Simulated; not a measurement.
A structure of (LaScO3)8/(NaTaO3)1 cubic perovskite (001) superlattice on NaTaO3 (LaScO3 and NaTaO3 held in this type, which need not be the stable form; untilted, as the cell's symmetry holds it, where a distortion can lie lower) off equilibrium:

```xyz
45
Lattice="3.9770 0.0000 0.0000 0.0000 3.9770 0.0000 0.0000 0.0000 37.1524" Properties=species:S:1:pos:R:3 pbc="T T T"
La     0.0000     0.0000     0.0000
O      1.9885     1.9885     0.0000
Sc     1.9885     1.9885     2.0735
O      1.9885     0.0000     2.0735
O      0.0000     1.9885     2.0735
La     0.0000     0.0000     4.1469
O      1.9885     1.9885     4.1469
Sc     1.9885     1.9885     6.2204
O      1.9885     0.0000     6.2204
O      0.0000     1.9885     6.2204
La     0.0000     0.0000     8.2938
O      1.9885     1.9885     8.2938
Sc     1.9885     1.9885    10.3673
O      1.9885     0.0000    10.3673
O      0.0000     1.9885    10.3673
La     0.0000     0.0000    12.4408
O      1.9885     1.9885    12.4408
Sc     1.9885     1.9885    14.5142
O      1.9885     0.0000    14.5142
O      0.0000     1.9885    14.5142
La     0.0000     0.0000    16.5877
O      1.9885     1.9885    16.5877
Sc     1.9885     1.9885    18.6611
O      1.9885     0.0000    18.6611
O      0.0000     1.9885    18.6611
La     0.0000     0.0000    20.7346
O      1.9885     1.9885    20.7346
Sc     1.9885     1.9885    22.8081
O      1.9885     0.0000    22.8081
O      0.0000     1.9885    22.8081
La     0.0000     0.0000    24.8815
O      1.9885     1.9885    24.8815
Sc     1.9885     1.9885    26.9550
O      1.9885     0.0000    26.9550
O      0.0000     1.9885    26.9550
La     0.0000     0.0000    29.0284
O      1.9885     1.9885    29.0284
Sc     1.9885     1.9885    31.1019
O      1.9885     0.0000    31.1019
O      0.0000     1.9885    31.1019
Na     0.0000     0.0000    33.1329
O      1.9885     1.9885    33.1329
Ta     1.9885     1.9885    35.1214
O      1.9885     0.0000    35.1214
O      0.0000     1.9885    35.1214
```

Calculation: PBE (plane waves to 420 eV, PAW). Spin–orbit coupling is left out; the runs are not spin-polarised. Its k-point mesh 9×9×1, Fermi–Dirac width 0.05 eV.

Problem. What forces act on the atoms (eV/Å, in the order given), and what is the pressure?

Solution. 
```json
[
 {"atom": "La1", "Fx": "0.000", "Fy": "0.000", "Fz": "0.530"},
 {"atom": "O2", "Fx": "0.000", "Fy": "0.000", "Fz": "-0.261"},
 {"atom": "Sc3", "Fx": "0.000", "Fy": "0.000", "Fz": "0.893"},
 {"atom": "O4", "Fx": "0.000", "Fy": "0.000", "Fz": "-0.367"},
 {"atom": "O5", "Fx": "0.000", "Fy": "0.000", "Fz": "-0.367"},
 {"atom": "La6", "Fx": "0.000", "Fy": "0.000", "Fz": "0.565"},
 {"atom": "O7", "Fx": "0.000", "Fy": "0.000", "Fz": "-0.490"},
 {"atom": "Sc8", "Fx": "0.000", "Fy": "0.000", "Fz": "0.426"},
 {"atom": "O9", "Fx": "0.000", "Fy": "0.000", "Fz": "-0.268"},
 {"atom": "O10", "Fx": "0.000", "Fy": "0.000", "Fz": "-0.268"},
 {"atom": "La11", "Fx": "0.000", "Fy": "0.000", "Fz": "0.496"},
 {"atom": "O12", "Fx": "0.000", "Fy": "0.000", "Fz": "-0.370"},
 {"atom": "Sc13", "Fx": "0.000", "Fy": "0.000", "Fz": "0.399"},
 {"atom": "O14", "Fx": "0.000", "Fy": "0.000", "Fz": "-0.264"},
 {"atom": "O15", "Fx": "0.000", "Fy": "0.000", "Fz": "-0.264"},
 {"atom": "La16", "Fx": "0.000", "Fy": "0.000", "Fz": "0.491"},
 {"atom": "O17", "Fx": "0.000", "Fy": "0.000", "Fz": "-0.360"},
 {"atom": "Sc18", "Fx": "0.000", "Fy": "0.000", "Fz": "0.398"},
 {"atom": "O19", "Fx": "0.000", "Fy": "0.000", "Fz": "-0.264"},
 {"atom": "O20", "Fx": "0.000", "Fy": "0.000", "Fz": "-0.264"},
 {"atom": "La21", "Fx": "0.000", "Fy": "0.000", "Fz": "0.491"},
 {"atom": "O22", "Fx": "0.000", "Fy": "0.000", "Fz": "-0.360"},
 {"atom": "Sc23", "Fx": "0.000", "Fy": "0.000", "Fz": "0.398"},
 {"atom": "O24", "Fx": "0.000", "Fy": "0.000", "Fz": "-0.264"},
 {"atom": "O25", "Fx": "0.000", "Fy": "0.000", "Fz": "-0.264"},
 {"atom": "La26", "Fx": "0.000", "Fy": "0.000", "Fz": "0.491"},
 {"atom": "O27", "Fx": "0.000", "Fy": "0.000", "Fz": "-0.359"},
 {"atom": "Sc28", "Fx": "0.000", "Fy": "0.000", "Fz": "0.397"},
 {"atom": "O29", "Fx": "0.000", "Fy": "0.000", "Fz": "-0.265"},
 {"atom": "O30", "Fx": "0.000", "Fy": "0.000", "Fz": "-0.265"},
 {"atom": "La31", "Fx": "0.000", "Fy": "0.000", "Fz": "0.495"},
 {"atom": "O32", "Fx": "0.000", "Fy": "0.000", "Fz": "-0.352"},
 {"atom": "Sc33", "Fx": "0.000", "Fy": "0.000", "Fz": "0.384"},
 {"atom": "O34", "Fx": "0.000", "Fy": "0.000", "Fz": "-0.275"},
 {"atom": "O35", "Fx": "0.000", "Fy": "0.000", "Fz": "-0.275"},
 {"atom": "La36", "Fx": "0.000", "Fy": "0.000", "Fz": "0.605"},
 {"atom": "O37", "Fx": "0.000", "Fy": "0.000", "Fz": "-0.254"},
 {"atom": "Sc38", "Fx": "0.000", "Fy": "0.000", "Fz": "-0.306"},
 {"atom": "O39", "Fx": "0.000", "Fy": "0.000", "Fz": "-0.858"},
 {"atom": "O40", "Fx": "0.000", "Fy": "0.000", "Fz": "-0.858"},
 {"atom": "Na41", "Fx": "0.000", "Fy": "0.000", "Fz": "-1.225"},
 {"atom": "O42", "Fx": "0.000", "Fy": "0.000", "Fz": "5.370"},
 {"atom": "Ta43", "Fx": "0.000", "Fy": "0.000", "Fz": "-6.833"},
 {"atom": "O44", "Fx": "0.000", "Fy": "0.000", "Fz": "1.997"},
 {"atom": "O45", "Fx": "0.000", "Fy": "0.000", "Fz": "1.997"}
]
```

Pressure: 5.18 GPa.
